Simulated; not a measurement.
What x(Te) = 0.5, 6 atoms, P-3m1 does to TiS2

The parent structure is TiS2 in the CdI2 type structure (space group P-3m1, No. 164; a = 3.410 Å, c = 5.741 Å; layered, stacked along the Cartesian z axis).

The other end (x = 1) is TiTe2 in the CdI2 type structure (space group P-3m1, No. 164; layered, stacked along the Cartesian z axis): 27.29 Å³/atom, gap zero.

Now apply this change: Te replaces 50.0 % of the S, ordered in a cell of 6 atoms (starting symmetry P-3m1) and fully relaxed.

Calculations: r2SCAN+rVV10, no SOC. Settings: 15×15×4 k-points, 0.05 eV Fermi–Dirac smearing, for the changed cell.

Volume per atom: 22.90 Å³ (base 19.27 Å³)
Shortest interatomic distance: 2.462 Å (base 2.419 Å)
Band gap: zero (base 0.13 eV)
Mixing energy: +0.04 eV/atom (to 0.01 eV only: unlike meshes or grids)
Deviation of the volume from the linear (Vegard-type) interpolation: -1.6 %
Mean first-shell distances: S–Ti 2.462 Å (end compound 2.419 Å), Te–Ti 2.735 Å (end compound 2.765 Å)

Final structure:

```xyz
6
Lattice="3.5637 0.0000 0.0000 -1.7819 3.0863 0.0000 0.0000 0.0000 12.4910" Properties=species:S:1:pos:R:3 pbc="T T T"
Ti     0.0000     0.0000     0.0000
Ti     0.0000     0.0000     6.2455
S      0.0000     2.0575     1.3513
Te     0.0000     2.0575     8.0471
Te     1.7819     1.0288     4.4438
S      1.7819     1.0288    11.1397
```

These are small ordered cells, not random alloys; other orderings at the same x differ. Stability against distortions was not tested. All final runs are without spin polarisation. A zero or small gap of TiS2 can be the functional's error rather than a property of the material.
